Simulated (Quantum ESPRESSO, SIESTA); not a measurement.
A Quantum ESPRESSO input for a self-consistent single point of HfS2 (P-3m1, 3 atoms in the cell) (DFT, PBE+U, plane waves, PSlibrary PAW (PBE) pseudopotentials):

```fortran
&CONTROL
  calculation = 'scf'
  prefix = 'hfs2'
  outdir = './work'
  pseudo_dir = './'
  tprnfor = .true.
  tstress = .true.
/
&SYSTEM
  ibrav = 0
  nat = 3
  ntyp = 2
  ecutwfc = 55
  ecutrho = 330
  occupations = 'fixed'
  nbnd = 20
/
&ELECTRONS
  conv_thr = 1.0d-10
  mixing_beta = 0.7
/
ATOMIC_SPECIES
Hf   178.4900  Hf.pbe-spn-kjpaw_psl.1.0.0.UPF
S     32.0600  S.pbe-n-kjpaw_psl.1.0.0.UPF
CELL_PARAMETERS {angstrom}
   3.617093832     0.000000000     0.000000000
  -1.808546916     3.132495146     0.000000000
   0.000000000     0.000000000     6.018016000
ATOMIC_POSITIONS {crystal}
Hf    0.000000000    0.000000000    0.000000000
S     0.666666667    0.333333333    0.763950000
S     0.333333333    0.666666667    0.236050000
K_POINTS {automatic}
7 7 4  0 0 0
HUBBARD {ortho-atomic}
U Hf-5d 7
```

Question: Translate this input to SIESTA.

Answer: This is the input that was run; spellings and numerical settings could be chosen otherwise.

```
# files in the folder: Hf.psml S.psml (PseudoDojo PBE standard)
SystemName  HfS2
SystemLabel HfS2

NumberOfAtoms                3
NumberOfSpecies              2
%block ChemicalSpeciesLabel
  1 72 Hf
  2 16 S
%endblock ChemicalSpeciesLabel
LatticeConstant              3.617094 Ang
%block LatticeVectors
     1.000000000    0.000000000    0.000000000
    -0.500000000    0.866025323    0.000000000
     0.000000000    0.000000000    1.663770972
%endblock LatticeVectors
AtomicCoordinatesFormat      ScaledCartesian
%block AtomicCoordinatesAndAtomicSpecies
     0.000000000    0.000000000    0.000000000  1
     0.500000500    0.288674819    1.271037834  2
    -0.000000500    0.577350504    0.392733138  2
%endblock AtomicCoordinatesAndAtomicSpecies

XC.functional                GGA
XC.authors                   PBE
PAO.BasisSize                TZP
PAO.EnergyShift              0.01 Ry
MeshCutoff                   400 Ry
%block kgrid.MonkhorstPack
    7   0   0  0.0
    0   7   0  0.0
    0   0   4  0.0
%endblock kgrid.MonkhorstPack
OccupationFunction           FD
ElectronicTemperature        10 K
DFTU.ProjectorGenerationMethod 2
DFTU.CutoffNorm              0.9
DFTU.FirstIteration          true
%block DFTU.proj
  Hf 1
  n=5 2
  7.00 0.00
  0.00 0.00
%endblock DFTU.proj

MaxSCFIterations             150
SCF.Mixer.Method             Pulay
SCF.Mixer.Weight             0.2
SCF.Mixer.History            8
SCF.DM.Tolerance             1.0E-05
Diag.ParallelOverK           true
WriteForces                  true
```

Basis, cutoffs, solver keys and any potentials are the target program's own. This input uses DFT, GGA PBE+U, numerical atomic orbitals TZP, PseudoDojo PBE standard norm-conserving potentials (rewritten from UPF to PSML).

The starting cell comes from a database of computed structures (which also holds hypothetical and non-ambient phases and stackings), without a prior relaxation at this level. Its lattice was rescaled by a random factor within 2.5 % of one.
